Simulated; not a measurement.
We consider rock-salt LaN, described by LDA (PAW).

Settings: plane-wave cutoff 500 eV, 14×14×14 k mesh, Fermi–Dirac smearing 0.05 eV, scalar-relativistic PAW data made under PBE.

Computed at the level's own relaxed cell.

Task: Estimate the equilibrium volume per atom and equilibrium lattice constant a that the calculation returns.

Result: 
- equilibrium volume per atom = 17.74 Å³/atom
- equilibrium lattice constant a = 5.216 Å

The run finds no gap.

Spin–orbit coupling is not included.

Computed values are for the static lattice.
